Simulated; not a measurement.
The starting structures come from a database of crystals and need not be the phases stable at ambient conditions.

## Evanescent states of Sr₃SbN (Pm-3m, anti-perovskite, not sure to be the ambient phase, 5 atoms a cell, 28.0 Å³ an atom) along the normal of (110)

Computed with r2SCAN (plane waves, PAW).

The gap is the functional's own, uncorrected, and κ follows it; spin-orbit coupling is left out. Mid-gap values are interpolated between the computed energies.

Energies count from the valence-band top; κ is the least over a 6×4 mesh across the current.

```
E (eV)  κ (1/Å)  where
------  -------  -----
0.03      0.032      Γ
0.07      0.053      Γ
0.12      0.066      Γ
0.17          …      Γ
0.23          …      Γ
0.28          …      Γ
0.33          …      Γ
0.38          …      Γ
0.42          …      Γ
0.47      0.067      Γ
0.53      0.050      Γ
0.57      0.019      Γ
```

Problem. What belongs in the gaps?

Solution. 
- 0.17, κ (1/Å): 0.075
- 0.23, κ (1/Å): 0.082
- 0.28, κ (1/Å): 0.087
- 0.33, κ (1/Å): 0.089
- 0.38, κ (1/Å): 0.088
- 0.42, κ (1/Å): 0.079
